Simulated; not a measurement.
Band offsets of GaAs less AlAs at a (110) junction, both in the zinc blende type on the lattice of AlAs, plain interfaces, from a 7/7 superlattice relaxed at PBE. Every level ran on that geometry; hybrids on coarser meshes.

Values marked by level come from PBE (plane waves to 420 eV, PAW); HSE06 (plane waves to 420 eV, PAW); HSE06 with spin-orbit coupling (plane waves to 420 eV, PAW). Geometries and values that name no level are of the first. Values not marked SOC have no spin–orbit coupling; PBE gaps are too small against experiment. Its k-point mesh 8×6×1, Fermi–Dirac width 0.01 eV. HSE06 ran on meshes of its own (5×4×5, 4×3×1, 4×3×4); its edges and gaps are taken over the mesh and over extra points off it, mostly where PBE has its edges.

| level | valence offset (eV) | conduction offset (eV) | alignment |
|---|---|---|---|
| PBE | +0.46 | -0.86 | type I |
| HSE06 edges, PBE line-up | (withheld) | (withheld) | (withheld) |
| HSE06 | (withheld) | (withheld) | – |
| HSE06+SOC | (withheld) | (withheld) | (withheld) |

Task: Complete the blanks.

Result: 
- HSE06 edges, PBE line-up, valence offset (eV): +0.51
- HSE06 edges, PBE line-up, conduction offset (eV): -0.60
- HSE06 edges, PBE line-up, alignment: type I
- HSE06, valence offset (eV): +0.51
- HSE06, conduction offset (eV): -0.59
- HSE06+SOC, valence offset (eV): +0.53
- HSE06+SOC, conduction offset (eV): -0.57
- HSE06+SOC, alignment: type I

Against the last row, PBE's valence offset differs by -0.07 eV and its conduction offset by -0.29 eV (PBE less that row).
